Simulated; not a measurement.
Start of a relaxation of SnS2 on GaN(0001):H-slab (SnS2 octahedral (1T); the planes next to the gap being H below and S above; layers strained to one cell):

```xyz
41
Lattice="6.3895 0.0000 0.0000 -3.1948 5.5335 0.0000 0.0000 0.0000 32.0010" Properties=species:S:1:pos:R:3 pbc="T T T"
N      0.0000     1.8445    10.0500
N     -1.5974     4.6112    10.0500
N      3.1947     1.8445    10.0500
N      1.5974     4.6112    10.0500
Ga     1.5974     0.9223    10.7205
Ga     0.0000     3.6890    10.7205
Ga     4.7921     0.9223    10.7205
Ga     3.1947     3.6890    10.7205
N      1.5974     0.9223    12.6805
N      0.0000     3.6890    12.6805
N      4.7921     0.9223    12.6805
N      3.1947     3.6890    12.6805
Ga     0.0000     1.8445    13.3509
Ga    -1.5974     4.6112    13.3509
Ga     3.1947     1.8445    13.3509
Ga     1.5974     4.6112    13.3509
N      0.0000     1.8445    15.3109
N     -1.5974     4.6112    15.3109
N      3.1947     1.8445    15.3109
N      1.5974     4.6112    15.3109
Ga     1.5974     0.9223    15.9814
Ga     0.0000     3.6890    15.9814
Ga     4.7921     0.9223    15.9814
Ga     3.1947     3.6890    15.9814
H      0.0000     1.8445     9.0000
H     -1.5974     4.6112     9.0000
H      3.1947     1.8445     9.0000
H      1.5974     4.6112     9.0000
H      1.5974     0.9223    17.5414
H      0.0000     3.6890    17.5414
H      4.7921     0.9223    17.5414
H      3.1947     3.6890    17.5414
S      5.3246     1.8445    20.0414
S      2.1298     0.0000    20.0414
S      2.1298     3.6890    20.0414
Sn     1.0649     1.8445    21.5214
Sn     1.0649     5.5335    21.5214
Sn    -2.1298     3.6890    21.5214
S      0.0000     0.0000    23.0014
S      0.0000     3.6890    23.0014
S      3.1947     1.8445    23.0014
```

The numbers are results of PBE+D3(BJ) (plane waves to 420 eV, PAW), not measurements. Spin–orbit coupling is left out. Its k-point mesh 5×5×1, Fermi–Dirac width 0.01 eV. A dipole correction is on.

Held fixed: the whole cell; free forces relaxed under 0.02 eV/Å.

Problem. What does it relax into, and how much energy is released?

Solution. The energy falls by 0.704 eV, and the end has space group P3, which the start had and the run cannot lower; the largest move of an atom within the cell is 0.085 Å (N10).

```xyz
41
Lattice="6.3895 0.0000 0.0000 -3.1948 5.5335 0.0000 0.0000 0.0000 32.0010" Properties=species:S:1:pos:R:3 pbc="T T T"
N     -0.0006     1.8443    10.0019
N     -1.5972     4.6119    10.0019
N      3.1948     1.8445    10.0038
N      1.5979     4.6108    10.0019
Ga     1.5966     0.9227    10.7186
Ga     0.0000     3.6890    10.7166
Ga     4.7922     0.9214    10.7186
Ga     3.1955     3.6895    10.7186
N      1.5956     0.9237    12.5978
N      0.0000     3.6890    12.5959
N      4.7918     0.9200    12.5978
N      3.1969     3.6898    12.5978
Ga    -0.0026     1.8457    13.3625
Ga    -1.5950     4.6129    13.3625
Ga     3.1948     1.8445    13.3599
Ga     1.5977     4.6083    13.3625
N     -0.0072     1.8454    15.2420
N     -1.5930     4.6170    15.2420
N      3.1948     1.8445    15.2385
N      1.6002     4.6045    15.2420
Ga     1.5942     0.9292    16.0060
Ga     0.0000     3.6890    16.0109
Ga     4.7877     0.9160    16.0060
Ga     3.2024     3.6883    16.0060
H     -0.0009     1.8434     8.9767
H     -1.5979     4.6125     8.9767
H      3.1948     1.8445     8.9785
H      1.5988     4.6110     8.9767
H      1.5829     0.9539    17.5558
H      0.0000     3.6890    17.5641
H      4.7719     0.8939    17.5558
H      3.2294     3.6857    17.5558
S      5.3271     1.8485    20.1234
S      2.1321    -0.0042    20.1234
S      2.1251     3.6891    20.1234
Sn     1.0646     1.8451    21.5970
Sn     1.0646     5.5329    21.5970
Sn    -2.1292     3.6889    21.5970
S      0.0000     0.0000    23.0718
S      0.0000     3.6890    23.0781
S      3.1948     1.8445    23.0718
```
